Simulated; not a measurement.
The reference is FeS₂ (space group Pa-3, No. 205; a = 5.4029 Å; non-magnetic).

Structures relaxed with the program, r2SCAN, PAW, cutoff 500 eV, scalar-relativistic without spin-orbit coupling.

Base:

Simulated powder pattern, Cu Kα1, λ = 1.54056 Å (kinematic, ideal powder, no thermal factors, no anomalous dispersion; the 10 strongest lines at most, above 2 %, up to 2θ = 90°):

```tsv
2θ (°)	I/Imax (%)	hkl
28.59	38	(111)
33.13	92	(200)
37.18	53	(210)
40.88	45	(211)
47.56	50	(220)
56.44	100	(311)
59.19	16	(222)
61.87	16	(302)
64.48	22	(321)
79.22	14	(402)
```

After one change:

Simulated powder pattern, Cu Kα1, λ = 1.54056 Å (kinematic, ideal powder, no thermal factors, no anomalous dispersion; the 10 strongest lines at most, above 2 %, up to 2θ = 90°):

```
2θ (°)  I/Imax (%)
------  ----------
28.77           38
33.34           92
37.42           54
41.14           45
47.87           50
56.82          100
59.59           16
62.29           16
64.92           22
79.81           14
```

### Question
Which of these changes matches the shifts?
A) pressure 5 GPa
B) pressure 3 GPa
C) pressure 10 GPa
D) pressure 7.5 GPa

### Answer
B, pressure 3 GPa. Its volume per atom is 12.90 Å³ against 13.14 Å³, and its space group is Pa-3 (No. 205).

Load acts through the strain it causes; cell and atoms are relaxed under it. Stability against distortions was not tested. No other phases were tried under pressure. Starting moments died away, wholly or in part, for the base; another magnetic solution may exist. All final runs are without spin polarisation.
